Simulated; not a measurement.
## Effect of x(As) = 0.333, 6 atoms, P3m1 on BP

The parent structure is BP in the zinc blende structure (space group F-43m, No. 216; a = 4.5483 Å).

The other end (x = 1) is BAs in the zinc blende structure (space group F-43m, No. 216): 13.90 Å³/atom, gap 1.21 eV.

It is then changed as follows: As replaces 33.3 % of the P, ordered in a cell of 6 atoms (starting symmetry P3m1) and fully relaxed.

Computed with PBE, no spin-orbit coupling, earlier PAW set. k-mesh 12×12×4 (Γ-centred); smearing 0.05 eV (Fermi–Dirac), for the changed cell.

```tsv
quantity	base	changed	shift
volume per atom	11.76 Å³	12.46 Å³	+0.70 Å³
shortest interatomic distance	1.969 Å	1.954 Å	-0.015 Å
band gap	1.25 eV	1.12 eV	-0.13 eV
gap character (in this cell's own zone, which can be folded)	–	indirect, Γ → k = (0, 0.417, -1/4) in the run's primitive reciprocal basis	–
valence-band top at Γ (three highest levels, from the VBM)	0.00, 0.00, 0.00 eV	0.00, 0.00, -0.17 eV	–
mixing energy	–	+19 meV/atom	–
deviation of the volume from the linear (Vegard-type) interpolation	–	-0.1 %	–
bowing parameter b of this ordering, from Eg = [1−x] Eg[0] + x Eg[1] − b x [1−x]	–	0.5 eV	–
mean first-shell distances	–	P–B 1.989 Å (end compound 1.969 Å), As–B 2.045 Å (end compound 2.082 Å)	–
```

These are small ordered cells, not random alloys; other orderings at the same x differ. Stability against distortions was not tested. k-point labels follow each cell's own Brillouin zone.
